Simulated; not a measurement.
Start from Sr2SnO4 (space group I4/mmm, No. 139).

```xyz
7
Lattice="-2.0295 2.0295 6.2603 2.0295 -2.0295 6.2603 2.0295 2.0295 -6.2603" Properties=species:S:1:pos:R:3 pbc="T T T"
Sr     0.0000     0.0000     8.0886
Sr     0.0000     0.0000     4.4321
Sn     0.0000     0.0000     0.0000
O      0.0000     0.0000    10.4600
O      0.0000     0.0000     2.0607
O      0.0000     2.0295     0.0000
O      2.0295     0.0000     0.0000
```

Method: PBEsol, without spin-orbit coupling.

For the base:

Gap character: indirect, X → Γ
Electron mass: 0.38 mₑ along c, 0.34 mₑ across (at Γ)
Band gap: 2.86 eV
Lattice parameter a: 4.059 Å
Smallest direct gap: 3.25 eV

One thing is altered: a hydrostatic pressure of 75 GPa.

Task: Predict the new gap character.

Result: The gap character goes from indirect, X → Γ to indirect, X → M.

Task: How does this affect the electron mass?

Result: The electron mass goes from 0.38 mₑ along c, 0.34 mₑ across (at Γ) to 0.62 mₑ along k, 0.44 mₑ across (at M).

Task: Predict the new band gap.

Result: The band gap goes up by 1.46 eV (2.86 eV → 4.32 eV).

Task: Predict the new lattice parameter a.

Result: The lattice parameter a falls by 0.410 Å (4.059 Å → 3.649 Å).

Task: Predict the new smallest direct gap.

Result: The smallest direct gap grows by 1.82 eV (3.25 eV → 5.07 eV).

Load acts through the strain it causes; cell and atoms are relaxed under it within I4/mmm, so the SnO₆ octahedra can't tilt, as they do in the real crystal at low temperature. Effective masses come from finite differences of ±0.01 Å⁻¹. Along k means along the line from Γ to the band edge. No phonon test of stability was made. No other phases were tried under pressure.
